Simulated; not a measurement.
Start of a relaxation of Ba(Zr,Sn)S3 alloy cell Ba2SnZrS6 (GdFeO3-type perovskite start), prepared with a machine-learned potential:

```xyz
20
Lattice="0.0000 0.0000 7.1203 7.2043 0.0150 0.0000 0.0211 10.1193 0.0000" Properties=species:S:1:pos:R:3 pbc="T T T"
Ba     0.4023     2.4997     0.0915
Ba     6.8230     7.6345     7.0288
Ba     3.2209     7.6271     3.6517
Ba     4.0045     2.5072     3.4686
Sn     0.0000     0.0000     3.5602
Sn     3.6021     0.0075     0.0000
Zr     3.6127     5.0671     0.0000
Zr     0.0105     5.0596     3.5602
S      7.1238     2.5810     4.1049
S      0.1015     7.5532     3.0154
S      3.7037     7.5607     0.5447
S      3.5217     2.5736     6.5756
S      1.4832     9.7135     5.6971
S      5.7422     0.4208     1.4232
S      2.1400     0.4133     2.1370
S      5.0853     9.7210     4.9834
S      5.1217     5.4388     5.0443
S      2.1037     4.6955     2.0760
S      5.7058     4.7029     1.4841
S      1.5195     5.4313     5.6362
```

All values below come from PBE (plane waves to 420 eV, PAW). Spin–orbit coupling is left out. Its k-point mesh 3×3×2, Fermi–Dirac width 0.01 eV.

Held fixed: nothing of the cell; free forces relaxed under 0.03 eV/Å.

### Question
What does it relax into, and how much energy is released?

### Answer
The energy falls by 0.126 eV, and the end has space group P2_1/c, which the start had and the run cannot lower.

```xyz
20
Lattice="0.0000 0.0000 7.0497 7.1951 0.0849 0.0000 0.1193 10.0912 0.0000" Properties=species:S:1:pos:R:3 pbc="T T T"
Ba     0.4776     2.5814     0.1058
Ba     6.8368     7.5947     6.9439
Ba     3.2392     7.5523     3.6306
Ba     4.0752     2.6238     3.4191
Sn     0.0000     0.0000     3.5248
Sn     3.5976     0.0424     0.0000
Zr     3.6572     5.0880     0.0000
Zr     0.0596     5.0456     3.5248
S      7.2074     2.6265     4.0463
S      0.1070     7.5496     3.0034
S      3.7046     7.5920     0.5214
S      3.6098     2.5841     6.5283
S      1.5502     9.6467     5.6334
S      5.7642     0.5294     1.4163
S      2.1667     0.4870     2.1085
S      5.1477     9.6891     4.9412
S      5.1722     5.4259     5.0142
S      2.1422     4.7502     2.0355
S      5.7397     4.7926     1.4893
S      1.5747     5.3834     5.5604
```
